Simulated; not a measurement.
For BeS (model structure, within 0.1 Å of Fm-3m, No. 225, 4 atoms in the cell), PBEsol (PAW) gives:

| Quantity | Value |
|---|---|
| volume per atom | 12.09 Å³/atom |
| formation enthalpy | -0.608 eV/atom |

Q: What does PBE-D3(BJ) (PAW) give for the same quantities?

A: 
- equilibrium volume per atom: 11.89 Å³/atom (falls by 1.7 %)
- formation enthalpy: -0.580 eV/atom (moves by +0.028 eV/atom)

Changes are worked out from the printed values.

Unless a cell is named, each level is at its own relaxed cell (PBEsol 12.09, PBE-D3(BJ) 11.89 Å³/atom).

The program's density-functional and Hartree–Fock values are scalar-relativistic unless marked +SOC, with PAW data made under PBE.

A model structure was made by putting elements into a prototype or built by hand; it is no filed structure, need not be a known phase, and can be a saddle point held by its symmetry.
